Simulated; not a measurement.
**A self-consistent single point of Pt (Im-3m, 1 atom in the cell) with the unnamed code**

Method of the run: LDA (PW92), PAW files made with PBE (plane waves; the unnamed code).

The input file:

Unnamed-code input:
```yaml
# Pt
crystal:
  lattice:
    - [-1.579467, 1.579467, 1.579467]
    - [1.579467, -1.579467, 1.579467]
    - [1.579467, 1.579467, -1.579467]
  atoms:
    - { symbol: Pt, position: [0.000000, 0.000000, 0.000000] }
basis:
  ecutwfc: 30.9 Ry
kpoints:
  mp_grid: { grid: [15, 15, 15] }
hamiltonian:
  xc: lda
  pseudopotentials: { paw: { folder: ./paw }, kind: paw }
scf:
  occupations: { method: fermi_dirac, width: 0.0073 Ry }
output:
  forces: true
  eigenvalues: true
  stress: true
```

The program printed (abridged):

```
WARN dft: RAYON_NUM_THREADS=1 ignored (pool sized by the plan → 1); use --threads N
Pseudopotentials: kind: paw
Pseudopotential: Pt, paw, valence charge 18
Crystal: 1 atoms, lattice volume = 15.761 Å³
Basis set: ecut = 420.4159175005146 eV, 321 PW (Γ)
Bands: 13, of which v1, the nominal top of the filled ones, is band 9 counted from 1 (8 counted from 0)
Symmetry: 48 space group operations
Space group: Im-3m (ITA 229), of the structure as read, at distance tolerance 2.5e-5 Å
k-points: 120 of 3375
PAW frozen core: Pt, regenerated for the run's functional, and the local potential with it
Initial density: superposition of atomic densities (chi_scale 0.1, normalization cell)
Initial wavefunctions: pseudopotential atomic-orbital guess
Eigensolver: davidson
Functional: x = slater, c = lda
SCF iter   1: F=—  HF=-12246.564593 eV  |F-HF|=—  |Δ(HF+E_count)|=         —  Δρ=9.32e-2  dr2=1.21e0  ethr=3.10e-3  ⟨swp⟩=4.8  Hψ=7971  notcnv=0
all-band conjugate gradients solve this SCF's bands
preconditioner: auto → none
SCF iter   2: F=—  HF=-12246.168306 eV  |F-HF|=—  |Δ(HF+E_count)|=   3.96e-1  Δρ=2.93e-2  dr2=6.28e-2  ethr=3.10e-3  ⟨swp⟩=2.3  Hψ=3638  notcnv=0
SCF iter   3: F=—  HF=-12246.144898 eV  |F-HF|=—  |Δ(HF+E_count)|=   2.34e-2  Δρ=1.25e-2  dr2=6.66e-3  ethr=3.49e-4  ⟨swp⟩=2.5  Hψ=3061  notcnv=0
SCF iter   4: F=—  HF=-12246.142215 eV  |F-HF|=—  |Δ(HF+E_count)|=   2.68e-3  Δρ=1.11e-3  dr2=4.64e-5  ethr=3.70e-5  ⟨swp⟩=1.7  Hψ=2155  notcnv=0
SCF iter   5: F=—  HF=-12246.142211 eV  |F-HF|=—  |Δ(HF+E_count)|=   4.40e-6  Δρ=1.23e-4  dr2=1.84e-6  ethr=2.58e-7  ⟨swp⟩=2.4  Hψ=2541  notcnv=0
SCF iter   6: F=-12246.142210 eV  HF=-12246.142210 eV  |F-HF|=1.18e-10  |Δ(HF+E_count)|=   5.62e-7  Δρ=3.87e-6  dr2=8.63e-10  ethr=5.56e-10  ⟨swp⟩=5.2  Hψ=6831  notcnv=0
SCF 1 converged in 6 iterations: F = -12246.142210 eV  dr2 = 8.63e-10
SCF converged after 6 iterations
Free energy (F): -12246.142210 eV
Harris-Foulkes:  -12246.142210 eV  (|F-HF|=1.18e-10)
Internal energy: -12246.113685 eV  (E = F + TS)
E sigma→0 (E₀):  -12246.127948 eV
Entropy (-TS):   -0.028525 eV (-28.525 meV/atom)
Fermi energy:    21.505419 eV
--- Per-component energies (eV) ---
  E_band       = -155.293642
  E_kinetic    = 596.440021
  E_local      = -1490.036753  (includes V_loc(G=0)·N_el)
  E_nonlocal   = 211.062504
  E_hartree    = 560.760962
  E_xc         = -230.597785
  E_vxc        = -270.549394  (∫ρ·V_xc dr)
  E_paw        = -9206.783688  (= ΣΔE_a)
  E_vpaw       = -323.733360  (= ΣTr[D̂ρ^β])
  E_aug_tail   = 0.001061  (compensation charges beyond the density's cutoff)
  E_ewald      = -2687.423916
  E_core_change = 0.463908  (= ΣΔE_core)
  E_smearing   = -0.028525  (= −TS)
  E_closure    = 0.000000  (closes the sum)
  Σ components = -12246.142210   (vs F -12246.142210, Δ=0.00e0)
--- Forces (eV/Å), atoms counted from 1 ---
  atom   1  Pt     0.00000000     0.00000000    -0.00000000
  max |Σ_I F_I| component: 2.88e-32 eV/Å
--- Stress (GPa, compression-positive) ---
      -14.008104      -0.000000      -0.000000
        0.000000     -14.008104       0.000000
        0.000000      -0.000000     -14.008104
  P = ⅓ Tr σ = -14.0081 GPa (-140.081 kbar)
  The stress holds the Pulay correction. Without it, at fixed plane waves, as pw.x and ABINIT print it: P = -14.0573 GPa
--- Band table (eV; the first three rows and the last of 120) ---
  k-point 0: bands = ["-76.8030", "-30.6328", "-30.6328", "-30.6328", "11.8854", "17.9663", "17.9663", "17.9663", "20.5150", "20.5150", "38.5720", "38.5720", "38.5720"]
  k-point 1: bands = ["-76.8018", "-30.6511", "-30.6392", "-30.6326", "12.0676", "17.8953", "17.9667", "18.1125", "20.4228", "20.5200", "38.6553", "38.7171", "38.8356"]
  k-point 2: bands = ["-76.7982", "-30.7026", "-30.6573", "-30.6323", "12.5914", "17.6999", "17.9547", "18.5412", "20.2229", "20.5382", "38.7227", "38.7980", "39.5995"]
  k-point 119: bands = ["-76.7503", "-30.9416", "-30.9390", "-30.9390", "15.4348", "15.4522", "21.8535", "21.8535", "21.9606", "28.5393", "29.3839", "29.3839", "34.6286"]
```

The run converged in 6 iterations.

The cell is a hypothetical body-centred cubic phase: real platinum is face-centred cubic. It comes from a database of computed structures, without a prior relaxation at this level. Its lattice was rescaled by up to half a per cent. Spin-orbit coupling is off. Spin polarisation is off. With a pressure of about -14 GPa the cell is away from its equilibrium volume at this level. The unnamed code's pressure includes its estimate of the finite-basis (Pulay) stress.
